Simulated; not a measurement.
```xyz
16
Lattice="-0.0008 5.5654 5.5626 5.5639 -0.0004 5.5622 5.5643 5.5653 -0.0007" Properties=species:S:1:pos:R:3 pbc="T T T"
Ga     0.0023    -0.0500     0.0013
Ga     2.8080     2.8049    -0.0254
Al     2.7808    -0.0605     2.7762
Ga     5.5909     2.8064     2.7544
Al    -0.0301     2.8108     2.8095
Ga     2.7825     5.5695     2.7822
Ga     2.7553     2.8067     5.5877
Ga     5.5641     5.5702     5.5610
As     1.3902     1.3952     1.4033
P      4.1733     4.1744     1.3907
As     4.1675     1.3868     4.1647
P      6.9561     4.1749     4.1708
P      1.3895     4.1722     4.1687
P      4.1753     6.9599     4.1687
P      4.1756     4.1726     6.9537
P      6.9556     6.9575     6.9529
```

The mixing enthalpy is taken against the end members in the zinc blende type, relaxed in the same cell and mesh.

Computed with PBE (plane waves to 420 eV, PAW). Scalar-relativistic, without spin–orbit coupling; PBE gaps are too small against experiment. Its k-point mesh 4×4×4, Fermi–Dirac width 0.01 eV.

Task: Give the composition and order of this alloy cell, and its volume, bond lengths, mixing enthalpy and gap.

Result: A 16-atom cell of (Al,Ga)(P,As) started in the zinc blende structure, site fractions Al 0.250, Ga 0.750, P 0.750, As 0.250, short-range order -0.11 in the first shell of the mixed sites (0 is random, a negative value favours unlike neighbours), space group P1 at the end.
- volume per atom = 21.53 Å³
- Ga–P bonds = 2.400 Å on average, from 2.382 to 2.413 (19)
- As–Ga bonds = 2.452 Å on average, from 2.445 to 2.457 (5)
- Al–P bonds = 2.384 Å on average, from 2.375 to 2.391 (5)
- Al–As bonds = 2.441 Å on average, from 2.437 to 2.449 (3)
- mixing enthalpy per site of the first mixed sublattice = 23 meV
- departure of the mean lattice parameter from Vegard's line = under 0.15 %, inside the noise of the relaxations
- PBE gap over the mesh and listed points off it = 1.24 eV
